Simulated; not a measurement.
Alloy series in CsSnBr3

Base system: CsSnBr$_{3}$ in the cubic perovskite structure (space group Pm-3m, No. 221).

```
CsSnBr3
1.0
    5.89642     0.00000     0.00000
    0.00000     5.89642     0.00000
    0.00000     0.00000     5.89642
Cs Sn Br
1 1 3
Direct
  0.00000   0.00000   0.00000
  0.50000   0.50000   0.50000
  0.00000   0.50000   0.50000
  0.50000   0.50000   0.00000
  0.50000   0.00000   0.50000
```

The other end (x = 1) is CsSnAu3 in the cubic perovskite structure (space group Pm-3m, No. 221; a hypothetical phase, not in the database extracts checked): 31.87 Å³/atom, gap zero; this end may not be an ambient phase.

Au replaces a fraction x of Br; each row is one arrangement (x, atoms in the cell, starting space group or random), fully relaxed.

Method: plane-wave PAW DFT at the PBE level (unnamed code 420 eV), no spin-orbit coupling.

Notes on the quantities. mixing energy: to 0.01 eV only: unlike meshes or grids; against an end that may be hypothetical.

| case | shortest interatomic distance | mixing energy |
|---|---|---|
| base | 2.948 Å | – |
| x(Au) = 0.333, 10 atoms, Pmm2 | 2.691 Å | +0.04 eV/atom |
| x(Au) = 0.5, 10 atoms, Fmmm | 2.650 Å | +0.02 eV/atom |
| x(Au) = 0.5, 10 atoms, Cmmm | 2.649 Å | +0.02 eV/atom |
| x(Au) = 0.5, 10 atoms, P-4m2 | 2.743 Å | +0.06 eV/atom |
| x(Au) = 0.833, 10 atoms, P4/mmm (arrangement B) | 2.678 Å | +0.01 eV/atom |
| x(Au) = 0.833, 10 atoms, P4/mmm (arrangement A) | 2.675 Å | +0.01 eV/atom |

These are small ordered cells, not random alloys; other orderings at the same x differ. Spin-orbit coupling, missing from the scalar runs, can matter with Au. Stability against distortions was not tested. No Hubbard U is applied, and correlation can decide whether such a compound is a metal. All final runs are without spin polarisation. Many cubic perovskites are stable only at high temperature; tilts and polar distortions were not tested. A zero or small gap of CsSnAuBr2, Cs2Sn2Au3Br3 and Cs2Sn2Au5Br can be the functional's error rather than a property of the material.
